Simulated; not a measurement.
An unnamed-code run: TiAl with a change (strain tensor (xx, yy, zz, yz, xz, xy) = (+0.67, −1.45, −1.85, −0.13, −1.09, −1.90) %); plane-wave PAW DFT at the PBE level (unnamed code, 420 eV), no spin-orbit coupling, earlier PAW set.

Input:

Unnamed-code input:
```yaml
crystal:
  lattice:
    - [2.8427985044, -0.0536536918, -0.0306390819]
    - [-0.0536536918, 2.7829322798, -0.0035298481]
    - [-0.0442097435, -0.0050932884, 3.9992500723]
  atoms:
    - { symbol: Al, position: [0.5, 0.5, 0.5] }
    - { symbol: Ti, position: [0, 0, 0] }
basis: { ecutwfc: 420, ecutrho_ratio: 4, xc_grid: 2, fft_grid_basis: typed }
kpoints: { mp_grid: { grid: [20, 20, 14] } }
hamiltonian:
  xc: pbe
  dispersion: none
  pseudopotentials: { paw: { folder: ./paw }, kind: paw }
scf: { occupations: { method: fermi_dirac, width: 0.1 }, convergence: { dr2_threshold: 0.0000000002 } }
relax: { f_tol: 0.005, max_steps: 50 }
output: { forces: true, stress: true }
checkpoint: { write: state.ck, write_every: 1000 }
```

Output:

```
Relaxation: its limit of steps is 50 (relax.max_steps)
WARN dft: RAYON_NUM_THREADS=1 ignored (pool sized by the plan → 1); use --threads N
Pseudopotentials: kind: paw
Pseudopotential: Al, paw, valence charge 3
Pseudopotential: Ti, paw, valence charge 12
Functional definition: PBE
Crystal: 2 atoms, lattice volume = 31.624 Å³
Basis set: ecut = 420 eV, 629 PW (Γ), exchange–correlation on 40×40×54 points (8 copies of the dense FFT grid, shifted against one another)
Bands: 12, of which v1, the nominal top of the filled ones, is band 8 counted from 1 (7 counted from 0)
Symmetry: 2 space group operations
Space group: P-1 (ITA 2), of the structure as read, at distance tolerance 3.2e-5 Å
k-points: 2804 of 5600
Initial density: superposition of atomic densities (chi_scale 0.1, normalization cell, long waves kept (reshape's long-wave potential 0.00 eV rms))
Initial wavefunctions: pseudopotential atomic-orbital guess
Eigensolver: davidson
Functional: x = pbe(κ = 0.804, μ = 0.2195149727645171), c = pbe(β = 0.06672455060314922)
SCF iter   1: F=—  HF=-3038.198870 eV  |F-HF|=—  |Δ(HF+E_count)|=         —  Δρ=4.26e-2  dr2=5.52e-1  ethr=3.10e-3  ⟨swp⟩=4.9  Hψ=169229  notcnv=0
all-band conjugate gradients solve this SCF's bands
preconditioner: auto → none
SCF iter   2: F=—  HF=-3038.067025 eV  |F-HF|=—  |Δ(HF+E_count)|=   1.32e-1  Δρ=2.32e-2  dr2=1.95e-1  ethr=3.10e-3  ⟨swp⟩=2.0  Hψ=66869  notcnv=0
SCF iter   3: F=—  HF=-3037.987740 eV  |F-HF|=—  |Δ(HF+E_count)|=   7.93e-2  Δρ=3.06e-3  dr2=4.53e-3  ethr=1.30e-3  ⟨swp⟩=2.0  Hψ=56146  notcnv=0
SCF iter   4: F=—  HF=-3037.986561 eV  |F-HF|=—  |Δ(HF+E_count)|=   1.18e-3  Δρ=8.51e-4  dr2=2.99e-4  ethr=3.02e-5  ⟨swp⟩=2.2  Hψ=59703  notcnv=0
SCF iter   5: F=—  HF=-3037.986483 eV  |F-HF|=—  |Δ(HF+E_count)|=   7.86e-5  Δρ=1.96e-4  dr2=1.53e-5  ethr=2.00e-6  ⟨swp⟩=2.3  Hψ=44095  notcnv=0
SCF iter   6: F=—  HF=-3037.986484 eV  |F-HF|=—  |Δ(HF+E_count)|=   1.43e-6  Δρ=4.42e-5  dr2=5.07e-7  ethr=1.02e-7  ⟨swp⟩=2.1  Hψ=44021  notcnv=0
SCF iter   7: F=—  HF=-3037.986484 eV  |F-HF|=—  |Δ(HF+E_count)|=   1.04e-7  Δρ=5.34e-6  dr2=5.04e-9  ethr=3.38e-9  ⟨swp⟩=2.3  Hψ=52531  notcnv=0
SCF iter   8: F=-3037.986484 eV  HF=-3037.986484 eV  |F-HF|=4.09e-12  |Δ(HF+E_count)|=  4.62e-10  Δρ=9.99e-7  dr2=1.55e-10  ethr=1.33e-12  ⟨swp⟩=2.6  Hψ=124197  notcnv=0
SCF 1 converged in 8 iterations: F = -3037.986484 eV  dr2 = 1.55e-10
relax step   1: F+E_penalty+E_count = -3037.98648411 eV  Δ(F+E_penalty+E_count) = +0.000e0 eV  max|allowed force component| = 0.000e0 eV/Å  Δτ_max = 0.0000 Å  (8 SCF iters, accepted)
the relaxation is at rest under the 2 symmetry operations that the run kept from its start: a minimum is not shown …
SCF converged after 8 iterations
Free energy (F): -3037.986484 eV
Harris-Foulkes:  -3037.986484 eV  (|F-HF|=4.09e-12)
Internal energy: -3037.927529 eV  (E = F + TS)
E sigma→0 (E₀):  -3037.957007 eV
Entropy (-TS):   -0.058955 eV (-29.477 meV/atom)
Fermi energy:    11.287079 eV
--- Per-component energies (eV) ---
  E_band       = -160.198176
  E_kinetic    = 305.469153
  E_local      = -1120.150596  (includes V_loc(G=0)·N_el)
  E_nonlocal   = 71.647071
  E_hartree    = 468.191961
  E_xc         = -154.698744
  E_vxc        = -175.759327  (∫ρ·V_xc dr)
  E_paw        = -1512.118647  (= ΣΔE_a)
  E_vpaw       = -177.788578  (= ΣTr[D̂ρ^β])
  E_aug_tail   = -0.000079  (compensation charges beyond the density's cutoff)
  E_ewald      = -1096.267649
  E_smearing   = -0.058955  (= −TS)
  E_closure    = 0.000000  (closes the sum)
  Σ components = -3037.986484   (vs F -3037.986484, Δ=0.00e0)
  [band-id]    e_kinetic+e_local+e_nonlocal+2·e_hartree+e_vxc+e_vpaw+e_augmentation_tail = -160.198433   (vs E_band -160.198176, Δ=-2.57e-4)
--- Forces (eV/Å), atoms counted from 1 ---
  atom   1  Al     0.00000000     0.00000000     0.00000000
  atom   2  Ti     0.00000000     0.00000000     0.00000000
  max |Σ_I F_I| component: 0.00e0 eV/Å
--- Stress (GPa, compression-positive) ---
        1.290810       1.750768       2.692043
        1.750768       4.344423       0.531276
        2.692043       0.531276       4.297558
  P = ⅓ Tr σ = 3.3109 GPa (33.109 kbar)
  The stress holds the Pulay correction. Without it, at fixed plane waves, as pw.x and ABINIT print it: P = 3.2678 GPa
  The stress includes an estimate of the error left by incomplete SCF convergence (largest component 0.0004 GPa).
--- Band table ---
  band table: none
--- Relaxed structure (1 steps of the walk, 1 accepted, 0 SCFs on fresh bases) ---
  F+E_penalty+E_count = -3037.98648411 eV   max|allowed force component| = 0.000e0 eV/Å
  atoms:
    - { symbol: Al, position: [0.5, 0.5, 0.5] }
    - { symbol: Ti, position: [0.0, 0.0, 0.0] }
```

No phonon test of stability was made. The final runs are not spin-polarised. The cell was made from TiAl (space group P4/mmm, No. 123) by this change: strain tensor (xx, yy, zz, yz, xz, xy) = (+0.67, −1.45, −1.85, −0.13, −1.09, −1.90) %.
